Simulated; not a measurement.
Take Yb in the fcc (Cu type) structure (space group Fm-3m, No. 225; a = 5.069 Å) as the base. Axes: x, y, z lie along the cube axes.

Structures relaxed with DFT with PBEsol, PAW potentials and a 420 eV plane-wave cutoff, no spin-orbit coupling.

Base:

Simulated powder pattern, Cu Kα1, λ = 1.54056 Å (kinematic, ideal powder, no thermal factors, no anomalous dispersion; the 8 strongest lines at most, above 2 %, up to 2θ = 90°):

| 2θ (°) | I/Imax (%) | hkl |
|---|---|---|
| 30.52 | 100 | (111) |
| 35.38 | 51 | (200) |
| 50.91 | 37 | (220) |
| 60.53 | 44 | (311) |
| 63.52 | 13 | (222) |
| 74.86 | 6.0 | (400) |
| 82.96 | 19 | (331) |
| 85.62 | 17 | (420) |

It is then changed as follows: strain tensor (xx, yy, zz, yz, xz, xy) = (+0.61, +2.65, −0.83, +0.93, +0.43, −0.06) %, atoms relaxed at fixed cell.

### Question
Where do the lines fall after the change?

### Answer

Simulated powder pattern, Cu Kα1, λ = 1.54056 Å (kinematic, ideal powder, no thermal factors, no anomalous dispersion; the 8 strongest lines at most, above 2 %, up to 2θ = 90°):

| 2θ (°) | I/Imax (%) | hkl |
|---|---|---|
| 30.01 | 100 | (111) |
| 30.17 | 99 | (-1 1 1) |
| 30.37 | 97 | (1 -1 1) |
| 30.57 | 95 | (1 1 -1) |
| 34.45 | 70 | (020) |
| 35.16 | 67 | (200) |
| 35.70 | 64 | (002) |
| 49.95 | 25 | (022) |

The indices refer to the base's conventional cell; one index is shown for lines that coincide. The space group is now P-1 (No. 2).

The state of the 4f shell was not checked for lower solutions. Stability against distortions was not tested. Starting moments died away, wholly or in part, for the base; another magnetic solution may exist. All final runs are without spin polarisation.
